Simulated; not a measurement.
Related cells compared by their work function (top / bottom face where they differ).

Cell A: a slab of Ga (Cmce) cut along (010), 24 atoms, square cell of 4.58 Å (21.0 Å²), symmetry Pmna within 0.02 Å, 21.4 Å thick under 16 Å of vacuum, in-plane vectors held at the crystal's; planes from bottom to top: Ga2 × 12; all atoms within 0.5 Å of the crystal's sites, in a cell too small to show a reconstruction; spin state with PBE: run without spin, k-point mesh 10×10×1.
```xyz
24
Lattice="4.5822 0.0000 0.0000 0.0000 4.5824 0.0000 0.0000 0.0000 36.8968" Properties=species:S:1:pos:R:3 pbc="T T T"
Ga     2.2911     0.4004     9.3807
Ga     2.2911     1.9093    13.3292
Ga     2.2911     4.2064    11.8485
Ga     2.2911     2.6877     7.7596
Ga     0.0000     0.3819    13.3292
Ga     0.0000     1.8908     9.3807
Ga     0.0000     4.1859     7.7596
Ga     0.0000     2.6672    11.8485
Ga     2.2911     0.3791    17.2305
Ga     2.2911     1.9145    21.1265
Ga     2.2911     4.2033    19.6663
Ga     2.2911     2.6679    15.7703
Ga     0.0000     0.3767    21.1265
Ga     0.0000     1.9121    17.2305
Ga     0.0000     4.2057    15.7703
Ga     0.0000     2.6703    19.6663
Ga     2.2911     0.3760    25.0483
Ga     2.2911     1.8947    29.1372
Ga     2.2911     4.1821    27.5161
Ga     2.2911     2.6732    23.5676
Ga     0.0000     0.3965    29.1372
Ga     0.0000     1.9152    25.0483
Ga     0.0000     4.2005    23.5676
Ga     0.0000     2.6916    27.5161
```

Cell B: a slab of Ga (Cmce) cut along (010), 24 atoms, square cell of 4.58 Å (21.0 Å²), symmetry Pbcm within 0.02 Å, 21.6 Å thick under 16 Å of vacuum, in-plane vectors held at the crystal's; planes from bottom to top: Ga2 × 12; all atoms within 0.5 Å of the crystal's sites, in a cell too small to show a reconstruction; spin state with PBE: run without spin, k-point mesh 10×10×1.
```
CELL_PARAMETERS angstrom
      4.58221     0.00000     0.00000
      0.00000     4.58244     0.00000
      0.00000     0.00000    37.74975
ATOMIC_POSITIONS crystal
  Ga 0.50000 0.16897 0.21348
  Ga 0.50000 0.41212 0.31319
  Ga 0.50000 0.90980 0.27367
  Ga 0.50000 0.58344 0.37736
  Ga 0.00000 0.08788 0.31319
  Ga 0.00000 0.33103 0.21348
  Ga 0.00000 0.91656 0.37736
  Ga 0.00000 0.59020 0.27367
  Ga 0.50000 0.08192 0.41626
  Ga 0.50000 0.41892 0.51933
  Ga 0.50000 0.91892 0.48067
  Ga 0.50000 0.58192 0.58374
  Ga 0.00000 0.08108 0.51933
  Ga 0.00000 0.41808 0.41626
  Ga 0.00000 0.91808 0.58374
  Ga 0.00000 0.58108 0.48067
  Ga 0.50000 0.08344 0.62264
  Ga 0.50000 0.40980 0.72633
  Ga 0.50000 0.91212 0.68681
  Ga 0.50000 0.66897 0.78652
  Ga 0.00000 0.09020 0.72633
  Ga 0.00000 0.41656 0.62264
  Ga 0.00000 0.83103 0.78652
  Ga 0.00000 0.58788 0.68681
```

All numbers come from an electronic-structure code, plane waves with PAW, the program's default PAW set, cutoff 420 eV, 500 eV for r2SCAN. The structures are at rest with PBE, within the held lattices; other levels are single points on them. Neutral cells; Fermi-Dirac smearing of at most 0.10 eV in the solids, energies taken to zero width. The lattices are those relaxed with PBE, so at other levels the solids can be strained, which adds to the spread. Larger cells are relaxed from a start prepared with the learned potential CHGNet till forces fall under 0.03 eV/Å, which some starts already meet. The structures are the rest points that the relaxations reached, not proven lowest. Values are for these cell sizes. Spin-orbit coupling is left out. A dispersion term ran beside these levels; it doesn't touch the electrons. Vacuum level less Fermi level; the slabs are metallic.

Problem. Predict the work function (top / bottom face where they differ) (eV) of each cell with PBE.

Solution. 
```csv
cell,PBE
A,4.52
B,4.01
```

With PBE the top face's value of A exceeds that of B by 0.51 eV.

Problem. And at the other levels?

Solution. 
```csv
system,r2SCAN
A,4.75
B,4.12
```

With r2SCAN the top face's value of A exceeds that of B by 0.63 eV.
